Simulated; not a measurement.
## Evanescent states of LiTaO3 (R3c, 10 atoms a cell, 10.5 Å³ an atom) along the normal of (101)

Level of theory: r2SCAN (plane waves, PAW).

The gap is the functional's own, uncorrected, and κ follows it; spin-orbit coupling is left out. Mid-gap means the computed energy nearest the middle.

Energies count from the valence-band top; κ is the least over a 8×6 mesh across the current.

| E (eV) | κ (1/Å) | where |
|---|---|---|
| 0.10 | 0.184 | off Γ |
| 0.32 | 0.269 | Γ |
| 0.53 | 0.311 | Γ |
| 0.73 | 0.341 | Γ |
| 0.94 | 0.363 | Γ |
| 1.16 | ___ | Γ |
| 1.36 | ___ | Γ |
| 1.57 | ___ | Γ |
| 1.78 | ___ | Γ |
| 2.00 | ___ | Γ |
| 2.21 | ___ | Γ |
| 2.42 | ___ | Γ |
| 2.62 | ___ | Γ |
| 2.83 | ___ | Γ |
| 3.04 | ___ | Γ |
| 3.25 | ___ | Γ |
| 3.46 | 0.362 | Γ |
| 3.67 | 0.333 | Γ |
| 3.88 | 0.293 | Γ |
| 4.09 | 0.232 | Γ |
| 4.30 | 0.094 | Γ |

Task: Complete the blanks.

Result: 
- 1.16, κ (1/Å): 0.380
- 1.36, κ (1/Å): 0.394
- 1.57, κ (1/Å): 0.405
- 1.78, κ (1/Å): 0.412
- 2.00, κ (1/Å): 0.417
- 2.21, κ (1/Å): 0.419
- 2.42, κ (1/Å): 0.419
- 2.62, κ (1/Å): 0.415
- 2.83, κ (1/Å): 0.408
- 3.04, κ (1/Å): 0.398
- 3.25, κ (1/Å): 0.382
